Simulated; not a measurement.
Phonon-limited resistivity of Nb₂SnC (P6_3/mmc) against temperature in μΩ·cm, PBEsol, DFPT electron-phonon coupling, linearised Boltzmann equation, harmonic crystal at a fixed cell. x, y and z are the axes of this cell:
```yaml
crystal:
  lattice:
    - [3.23281, 0.00000, 0.00000]
    - [-1.61640, 2.79969, 0.00000]
    - [0.00000, 0.00000, 13.75064]
  atoms:
    - { symbol: Nb, position: [0.33333, 0.66667, 0.08269] }
    - { symbol: Nb, position: [0.66667, 0.33333, 0.91731] }
    - { symbol: Nb, position: [0.66667, 0.33333, 0.58269] }
    - { symbol: Nb, position: [0.33333, 0.66667, 0.41731] }
    - { symbol: Sn, position: [0.33333, 0.66667, 0.75000] }
    - { symbol: Sn, position: [0.66667, 0.33333, 0.25000] }
    - { symbol: C, position: [0.00000, 0.00000, 0.00000] }
    - { symbol: C, position: [0.00000, 0.00000, 0.50000] }
```

| T | ρ (x, y) | ρ (z) |
|---|---|---|
| 50 K | 0.41 | 0.78 |
| 77 K | 1.38 | 2.7 |
| 100 K | 2.4 | 4.8 |
| 150 K | 4.9 | (withheld) |
| 200 K | (withheld) | 15.0 |
| 250 K | 9.9 | 20 |
| 273 K | 11.1 | 23 |
| 300 K | 12.4 | 26 |
| 350 K | 15.0 | 31 |
| 400 K | 17.5 | 36 |

Problem. Some entries are withheld; supply them.

Solution. 
- 150 K, ρ (z): 9.8
- 200 K, ρ (x, y): 7.4

A metal at this level (no band gap). Only scattering by harmonic phonons is included (no impurities, grain boundaries, electron-electron scattering or thermal expansion). Spin-orbit coupling is left out. Halving the electron mesh (32x32x8) moves the resistivity by up to 9 %. Smearing 0.20 eV; phonons on a 5x5x1 q mesh, which this run doesn't test and which matters most at low temperature.

Computed structure with no diffraction record at hand here (it may be known, metastable or hypothetical): Nb2SnC (P6_3/mmc).
